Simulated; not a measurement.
Electronic density of states of amorphous In12Sn6Zn6O36, density 6.27 g/cm³, on a 2×2×2 Γ-centred mesh with a Gaussian width of 0.1 eV; energies count from the Fermi level, whose place inside the gap is arbitrary. Cell and mesh are small, so fine structure isn't converged. Computed with PBE, scalar-relativistic without spin-orbit coupling (plane waves to 420 eV, PAW). Sampling: a 2×2×2 Γ-centred mesh; Fermi-Dirac width 0.02 eV; no spin polarisation.

It comes from a melt-quench run on a machine-learned potential (CHGNet), relaxed afterwards by DFT. O atoms were pushed apart under 1.9 Å during the dynamics, to hinder bonds among them. The hot cell started wider than the set density and was brought back towards it in steps. It is the lowest in DFT energy of 2 quenches. It is a model cell: composition and starting density were chosen by hand, and all elements were melted together. No dispersion term was used. Its density started from a set value of 6.31 and ended at 6.27 g/cm³. Cooling (nominally 150 K/ps over its main leg) ran many orders faster than in experiment, which tends to leave more defects and strain. A cell of this size samples the disorder only roughly. The volume was free in the relaxation, at fixed shape. Stress components on the final sampling reach 2.4 GPa. On a 2×2×2 Γ-centred mesh force components of up to 0.18 eV/Å stay, since the relaxation ran on the zone centre alone.

```json
[
 {"E - EF (eV)": "-12.00", "states/(eV atom)": "0.12"},
 {"E - EF (eV)": "-11.90", "states/(eV atom)": "0.02"},
 {"E - EF (eV)": "-11.80", "states/(eV atom)": "0.00"},
 {"E - EF (eV)": "-11.70", "states/(eV atom)": "0.00"},
 {"E - EF (eV)": "-11.60", "states/(eV atom)": "0.00"},
 {"E - EF (eV)": "-11.50", "states/(eV atom)": "0.00"},
 {"E - EF (eV)": "-11.40", "states/(eV atom)": "0.00"},
 {"E - EF (eV)": "-11.30", "states/(eV atom)": "0.00"},
 {"E - EF (eV)": "-11.20", "states/(eV atom)": "0.00"},
 {"E - EF (eV)": "-11.10", "states/(eV atom)": "0.00"},
 {"E - EF (eV)": "-11.00", "states/(eV atom)": "0.00"},
 {"E - EF (eV)": "-10.90", "states/(eV atom)": "0.00"},
 {"E - EF (eV)": "-10.80", "states/(eV atom)": "0.00"},
 {"E - EF (eV)": "-10.70", "states/(eV atom)": "0.00"},
 {"E - EF (eV)": "-10.60", "states/(eV atom)": "0.00"},
 {"E - EF (eV)": "-10.50", "states/(eV atom)": "0.00"},
 {"E - EF (eV)": "-10.40", "states/(eV atom)": "0.00"},
 {"E - EF (eV)": "-10.30", "states/(eV atom)": "0.00"},
 {"E - EF (eV)": "-10.20", "states/(eV atom)": "0.00"},
 {"E - EF (eV)": "-10.10", "states/(eV atom)": "0.00"},
 {"E - EF (eV)": "-10.00", "states/(eV atom)": "0.00"},
 {"E - EF (eV)": "-9.90", "states/(eV atom)": "0.00"},
 {"E - EF (eV)": "-9.80", "states/(eV atom)": "0.00"},
 {"E - EF (eV)": "-9.70", "states/(eV atom)": "0.00"},
 {"E - EF (eV)": "-9.60", "states/(eV atom)": "0.00"},
 {"E - EF (eV)": "-9.50", "states/(eV atom)": "0.00"},
 {"E - EF (eV)": "-9.40", "states/(eV atom)": "0.00"},
 {"E - EF (eV)": "-9.30", "states/(eV atom)": "0.00"},
 {"E - EF (eV)": "-9.20", "states/(eV atom)": "0.00"},
 {"E - EF (eV)": "-9.10", "states/(eV atom)": "0.00"},
 {"E - EF (eV)": "-9.00", "states/(eV atom)": "0.00"},
 {"E - EF (eV)": "-8.90", "states/(eV atom)": "0.00"},
 {"E - EF (eV)": "-8.80", "states/(eV atom)": "0.00"},
 {"E - EF (eV)": "-8.70", "states/(eV atom)": "0.00"},
 {"E - EF (eV)": "-8.60", "states/(eV atom)": "0.00"},
 {"E - EF (eV)": "-8.50", "states/(eV atom)": "0.00"},
 {"E - EF (eV)": "-8.40", "states/(eV atom)": "0.00"},
 {"E - EF (eV)": "-8.30", "states/(eV atom)": "0.00"},
 {"E - EF (eV)": "-8.20", "states/(eV atom)": "0.00"},
 {"E - EF (eV)": "-8.10", "states/(eV atom)": "0.00"},
 {"E - EF (eV)": "-8.00", "states/(eV atom)": "0.00"},
 {"E - EF (eV)": "-7.90", "states/(eV atom)": "0.00"},
 {"E - EF (eV)": "-7.80", "states/(eV atom)": "0.00"},
 {"E - EF (eV)": "-7.70", "states/(eV atom)": "0.01"},
 {"E - EF (eV)": "-7.60", "states/(eV atom)": "0.09"},
 {"E - EF (eV)": "-7.50", "states/(eV atom)": "0.15"},
 {"E - EF (eV)": "-7.40", "states/(eV atom)": "0.14"},
 {"E - EF (eV)": "-7.30", "states/(eV atom)": "0.18"},
 {"E - EF (eV)": "-7.20", "states/(eV atom)": "0.15"},
 {"E - EF (eV)": "-7.10", "states/(eV atom)": "0.16"},
 {"E - EF (eV)": "-7.00", "states/(eV atom)": "0.16"},
 {"E - EF (eV)": "-6.90", "states/(eV atom)": "0.20"},
 {"E - EF (eV)": "-6.80", "states/(eV atom)": "0.18"},
 {"E - EF (eV)": "-6.70", "states/(eV atom)": "0.15"},
 {"E - EF (eV)": "-6.60", "states/(eV atom)": "0.10"},
 {"E - EF (eV)": "-6.50", "states/(eV atom)": "0.13"},
 {"E - EF (eV)": "-6.40", "states/(eV atom)": "0.14"},
 {"E - EF (eV)": "-6.30", "states/(eV atom)": "0.04"},
 {"E - EF (eV)": "-6.20", "states/(eV atom)": "0.04"},
 {"E - EF (eV)": "-6.10", "states/(eV atom)": "0.19"},
 {"E - EF (eV)": "-6.00", "states/(eV atom)": "0.38"},
 {"E - EF (eV)": "-5.90", "states/(eV atom)": "0.48"},
 {"E - EF (eV)": "-5.80", "states/(eV atom)": "0.50"},
 {"E - EF (eV)": "-5.70", "states/(eV atom)": "0.54"},
 {"E - EF (eV)": "-5.60", "states/(eV atom)": "0.66"},
 {"E - EF (eV)": "-5.50", "states/(eV atom)": "0.71"},
 {"E - EF (eV)": "-5.40", "states/(eV atom)": "0.83"},
 {"E - EF (eV)": "-5.30", "states/(eV atom)": "0.94"},
 {"E - EF (eV)": "-5.20", "states/(eV atom)": "0.97"},
 {"E - EF (eV)": "-5.10", "states/(eV atom)": "0.95"},
 {"E - EF (eV)": "-5.00", "states/(eV atom)": "0.98"},
 {"E - EF (eV)": "-4.90", "states/(eV atom)": "1.09"},
 {"E - EF (eV)": "-4.80", "states/(eV atom)": "1.16"},
 {"E - EF (eV)": "-4.70", "states/(eV atom)": "1.14"},
 {"E - EF (eV)": "-4.60", "states/(eV atom)": "1.00"},
 {"E - EF (eV)": "-4.50", "states/(eV atom)": "0.83"},
 {"E - EF (eV)": "-4.40", "states/(eV atom)": "0.70"},
 {"E - EF (eV)": "-4.30", "states/(eV atom)": "0.66"},
 {"E - EF (eV)": "-4.20", "states/(eV atom)": "0.65"},
 {"E - EF (eV)": "-4.10", "states/(eV atom)": "0.64"},
 {"E - EF (eV)": "-4.00", "states/(eV atom)": "0.64"},
 {"E - EF (eV)": "-3.90", "states/(eV atom)": "0.64"},
 {"E - EF (eV)": "-3.80", "states/(eV atom)": "0.64"},
 {"E - EF (eV)": "-3.70", "states/(eV atom)": "0.71"},
 {"E - EF (eV)": "-3.60", "states/(eV atom)": "0.65"},
 {"E - EF (eV)": "-3.50", "states/(eV atom)": "0.64"},
 {"E - EF (eV)": "-3.40", "states/(eV atom)": "0.65"},
 {"E - EF (eV)": "-3.30", "states/(eV atom)": "0.54"},
 {"E - EF (eV)": "-3.20", "states/(eV atom)": "0.57"},
 {"E - EF (eV)": "-3.10", "states/(eV atom)": "0.63"},
 {"E - EF (eV)": "-3.00", "states/(eV atom)": "0.67"},
 {"E - EF (eV)": "-2.90", "states/(eV atom)": "0.68"},
 {"E - EF (eV)": "-2.80", "states/(eV atom)": "0.61"},
 {"E - EF (eV)": "-2.70", "states/(eV atom)": "0.60"},
 {"E - EF (eV)": "-2.60", "states/(eV atom)": "0.66"},
 {"E - EF (eV)": "-2.50", "states/(eV atom)": "0.68"},
 {"E - EF (eV)": "-2.40", "states/(eV atom)": "0.75"},
 {"E - EF (eV)": "-2.30", "states/(eV atom)": "0.82"},
 {"E - EF (eV)": "-2.20", "states/(eV atom)": "0.84"},
 {"E - EF (eV)": "-2.10", "states/(eV atom)": "0.78"},
 {"E - EF (eV)": "-2.00", "states/(eV atom)": "0.79"},
 {"E - EF (eV)": "-1.90", "states/(eV atom)": "0.83"},
 {"E - EF (eV)": "-1.80", "states/(eV atom)": "0.88"},
 {"E - EF (eV)": "-1.70", "states/(eV atom)": "0.87"},
 {"E - EF (eV)": "-1.60", "states/(eV atom)": "0.91"},
 {"E - EF (eV)": "-1.50", "states/(eV atom)": "0.95"},
 {"E - EF (eV)": "-1.40", "states/(eV atom)": "0.99"},
 {"E - EF (eV)": "-1.30", "states/(eV atom)": "1.03"},
 {"E - EF (eV)": "-1.20", "states/(eV atom)": "0.96"},
 {"E - EF (eV)": "-1.10", "states/(eV atom)": "0.94"},
 {"E - EF (eV)": "-1.00", "states/(eV atom)": "0.95"},
 {"E - EF (eV)": "-0.90", "states/(eV atom)": "0.90"},
 {"E - EF (eV)": "-0.80", "states/(eV atom)": "0.80"},
 {"E - EF (eV)": "-0.70", "states/(eV atom)": "0.72"},
 {"E - EF (eV)": "-0.60", "states/(eV atom)": "0.69"},
 {"E - EF (eV)": "-0.50", "states/(eV atom)": "0.62"},
 {"E - EF (eV)": "-0.40", "states/(eV atom)": "0.36"},
 {"E - EF (eV)": "-0.30", "states/(eV atom)": "0.18"},
 {"E - EF (eV)": "-0.20", "states/(eV atom)": "0.16"},
 {"E - EF (eV)": "-0.10", "states/(eV atom)": "0.04"},
 {"E - EF (eV)": "0.00", "states/(eV atom)": "0.00"},
 {"E - EF (eV)": "0.10", "states/(eV atom)": "0.01"},
 {"E - EF (eV)": "0.20", "states/(eV atom)": "0.02"},
 {"E - EF (eV)": "0.30", "states/(eV atom)": "0.01"},
 {"E - EF (eV)": "0.40", "states/(eV atom)": "0.00"},
 {"E - EF (eV)": "0.50", "states/(eV atom)": "0.00"},
 {"E - EF (eV)": "0.60", "states/(eV atom)": "0.00"},
 {"E - EF (eV)": "0.70", "states/(eV atom)": "0.00"},
 {"E - EF (eV)": "0.80", "states/(eV atom)": "0.00"},
 {"E - EF (eV)": "0.90", "states/(eV atom)": "0.00"},
 {"E - EF (eV)": "1.00", "states/(eV atom)": "0.00"},
 {"E - EF (eV)": "1.10", "states/(eV atom)": "0.00"},
 {"E - EF (eV)": "1.20", "states/(eV atom)": "0.01"},
 {"E - EF (eV)": "1.30", "states/(eV atom)": "0.05"},
 {"E - EF (eV)": "1.40", "states/(eV atom)": "0.05"},
 {"E - EF (eV)": "1.50", "states/(eV atom)": "0.05"},
 {"E - EF (eV)": "1.60", "states/(eV atom)": "0.05"},
 {"E - EF (eV)": "1.70", "states/(eV atom)": "0.02"},
 {"E - EF (eV)": "1.80", "states/(eV atom)": "0.01"},
 {"E - EF (eV)": "1.90", "states/(eV atom)": "0.05"},
 {"E - EF (eV)": "2.00", "states/(eV atom)": "0.08"},
 {"E - EF (eV)": "2.10", "states/(eV atom)": "0.10"},
 {"E - EF (eV)": "2.20", "states/(eV atom)": "0.09"},
 {"E - EF (eV)": "2.30", "states/(eV atom)": "0.05"},
 {"E - EF (eV)": "2.40", "states/(eV atom)": "0.07"},
 {"E - EF (eV)": "2.50", "states/(eV atom)": "0.09"},
 {"E - EF (eV)": "2.60", "states/(eV atom)": "0.08"},
 {"E - EF (eV)": "2.70", "states/(eV atom)": "0.05"},
 {"E - EF (eV)": "2.80", "states/(eV atom)": "0.03"},
 {"E - EF (eV)": "2.90", "states/(eV atom)": "0.08"},
 {"E - EF (eV)": "3.00", "states/(eV atom)": "0.09"},
 {"E - EF (eV)": "3.10", "states/(eV atom)": "0.12"},
 {"E - EF (eV)": "3.20", "states/(eV atom)": "0.20"},
 {"E - EF (eV)": "3.30", "states/(eV atom)": "0.23"},
 {"E - EF (eV)": "3.40", "states/(eV atom)": "0.22"},
 {"E - EF (eV)": "3.50", "states/(eV atom)": "0.21"},
 {"E - EF (eV)": "3.60", "states/(eV atom)": "0.18"},
 {"E - EF (eV)": "3.70", "states/(eV atom)": "0.18"},
 {"E - EF (eV)": "3.80", "states/(eV atom)": "0.24"},
 {"E - EF (eV)": "3.90", "states/(eV atom)": "0.24"},
 {"E - EF (eV)": "4.00", "states/(eV atom)": "0.24"},
 {"E - EF (eV)": "4.10", "states/(eV atom)": "0.28"},
 {"E - EF (eV)": "4.20", "states/(eV atom)": "0.29"},
 {"E - EF (eV)": "4.30", "states/(eV atom)": "0.28"},
 {"E - EF (eV)": "4.40", "states/(eV atom)": "0.32"},
 {"E - EF (eV)": "4.50", "states/(eV atom)": "0.34"},
 {"E - EF (eV)": "4.60", "states/(eV atom)": "0.31"},
 {"E - EF (eV)": "4.70", "states/(eV atom)": "0.26"},
 {"E - EF (eV)": "4.80", "states/(eV atom)": "0.23"},
 {"E - EF (eV)": "4.90", "states/(eV atom)": "0.22"},
 {"E - EF (eV)": "5.00", "states/(eV atom)": "0.23"},
 {"E - EF (eV)": "5.10", "states/(eV atom)": "0.18"},
 {"E - EF (eV)": "5.20", "states/(eV atom)": "0.15"},
 {"E - EF (eV)": "5.30", "states/(eV atom)": "0.18"},
 {"E - EF (eV)": "5.40", "states/(eV atom)": "0.25"},
 {"E - EF (eV)": "5.50", "states/(eV atom)": "0.29"},
 {"E - EF (eV)": "5.60", "states/(eV atom)": "0.29"},
 {"E - EF (eV)": "5.70", "states/(eV atom)": "0.32"},
 {"E - EF (eV)": "5.80", "states/(eV atom)": "0.36"},
 {"E - EF (eV)": "5.90", "states/(eV atom)": "0.30"},
 {"E - EF (eV)": "6.00", "states/(eV atom)": "0.35"},
 {"E - EF (eV)": "6.10", "states/(eV atom)": "0.35"},
 {"E - EF (eV)": "6.20", "states/(eV atom)": "0.28"},
 {"E - EF (eV)": "6.30", "states/(eV atom)": "0.27"},
 {"E - EF (eV)": "6.40", "states/(eV atom)": "0.23"},
 {"E - EF (eV)": "6.50", "states/(eV atom)": "0.29"},
 {"E - EF (eV)": "6.60", "states/(eV atom)": "0.32"},
 {"E - EF (eV)": "6.70", "states/(eV atom)": "0.34"},
 {"E - EF (eV)": "6.80", "states/(eV atom)": "0.28"},
 {"E - EF (eV)": "6.90", "states/(eV atom)": "0.25"},
 {"E - EF (eV)": "7.00", "states/(eV atom)": "0.31"},
 {"E - EF (eV)": "7.10", "states/(eV atom)": "0.30"},
 {"E - EF (eV)": "7.20", "states/(eV atom)": "0.23"},
 {"E - EF (eV)": "7.30", "states/(eV atom)": "0.24"},
 {"E - EF (eV)": "7.40", "states/(eV atom)": "0.28"},
 {"E - EF (eV)": "7.50", "states/(eV atom)": "0.34"},
 {"E - EF (eV)": "7.60", "states/(eV atom)": "0.37"}
]
```

The gap on this mesh is 0.40 eV; the broadening fills part of it in the curve.
